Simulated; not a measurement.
Unnamed-code run on InSb (R3m, 2 atoms in the cell): self-consistent single point.

Method of the run: LDA (PW92), default PAW files made with PBE (plane waves; the unnamed code).

```
CELL_PARAMETERS angstrom
      0.00000     3.23028     3.23028
      3.23028     0.00000     3.23028
      3.23028     3.23028     0.00000
ATOMIC_POSITIONS crystal
  In 0.00447 0.00447 0.00447
  Sb 0.25000 0.25000 0.25000
```

Reference input (self-consistent single point, DFT, LDA (PW92), plane waves, default PAW files made with PBE): basis.ecutwfc = 420 eV; kpoints.mp_grid.grid = 7 7 7; hamiltonian.xc = lda; hamiltonian.pseudopotentials = {kind: paw} (the program's default PAW files); scf.occupations.method = fermi_dirac; scf.occupations.width = 0.01 eV. This run's input differs from it in these lines:

Unnamed-code input:
```diff
@@ -11,3 +11,3 @@
 kpoints:
-  mp_grid: { grid: [7, 7, 7] }
+  mp_grid: { grid: [8, 8, 8] }
 hamiltonian:
@@ -16,3 +16,3 @@
 scf:
-  occupations: { method: fermi_dirac, width: 0.01 }
+  occupations: { method: fermi_dirac, width: 0.3 }
 output:
```

Output, abridged:

```
SCF iter   1: F=—  HF=-11793.182755 eV  |F-HF|=—  |Δ(HF+E_count)|=         —  Δρ=7.18e-3  dr2=2.46e-2  ethr=1.77e-3  ⟨swp⟩=5.8  Hψ=6584  notcnv=0
all-band conjugate gradients solve this SCF's bands
preconditioner: auto → Kerker (q_TF=auto, 2.357 Å⁻¹)
SCF iter   2: F=—  HF=-11793.175659 eV  |F-HF|=—  |Δ(HF+E_count)|=   7.10e-3  Δρ=3.93e-3  dr2=9.11e-3  ethr=8.78e-5  ⟨swp⟩=1.1  Hψ=1848  notcnv=0
   [... lines left out ...]
SCF iter   5: F=—  HF=-11793.173323 eV  |F-HF|=—  |Δ(HF+E_count)|=   6.31e-5  Δρ=1.22e-4  dr2=2.21e-5  ethr=8.08e-7  ⟨swp⟩=2.9  Hψ=2318  notcnv=0
SCF iter   6: F=—  HF=-11793.173326 eV  |F-HF|=—  |Δ(HF+E_count)|=   3.81e-6  Δρ=4.41e-5  dr2=2.44e-6  ethr=7.88e-8  ⟨swp⟩=2.8  Hψ=2012  notcnv=0
SCF iter   7: F=—  HF=-11793.173326 eV  |F-HF|=—  |Δ(HF+E_count)|=   9.17e-8  Δρ=1.65e-5  dr2=1.66e-7  ethr=8.70e-9  ⟨swp⟩=2.2  Hψ=1855  notcnv=0
SCF iter   8: F=-11793.173326 eV  HF=-11793.173326 eV  |F-HF|=6.28e-9  |Δ(HF+E_count)|=   5.10e-8  Δρ=3.02e-6  dr2=1.32e-8  ethr=3.57e-10  ⟨swp⟩=7.2  Hψ=6445  notcnv=0
SCF 1 converged in 8 iterations: F = -11793.173326 eV  dr2 = 1.32e-8
Free energy (F): -11793.173326 eV
Internal energy: -11793.078962 eV  (E = F + TS)
E sigma→0 (E₀):  -11793.126144 eV
Entropy (-TS):   -0.094364 eV (-47.182 meV/atom)
Fermi energy:    7.407893 eV
--- Forces (eV/Å), atoms counted from 1 ---
  atom   1  In    -0.20426528    -0.20426528    -0.20426528
  atom   2  Sb     0.20426421     0.20426421     0.20426421
--- Stress (GPa, compression-positive) ---
        0.065595       0.577413       0.577413
        0.577413       0.065595       0.577413
        0.577413       0.577413       0.065595
  P = ⅓ Tr σ = 0.0656 GPa (0.656 kbar)
  The stress holds the Pulay correction. Without it, at fixed plane waves, as pw.x and ABINIT print it: P = 0.0395 GPa
```

The run converged in 8 iterations. Against the reference run the free energy goes down by 17.3 meV/atom, the pressure goes from -0.16 to 0.07 GPa and the largest force goes from 0.365 to 0.354 eV/Å.

The starting cell has typed, rounded lattice constants, without a prior relaxation at this level. Its lattice was rescaled by up to half a per cent. One atom was moved a little off its site on purpose. The unnamed code's pressure includes its estimate of the finite-basis (Pulay) stress. The run gives no clean gap (levels at the Fermi energy touch, overlap or are partly filled at this smearing), which alone does not show that the compound is a metal.
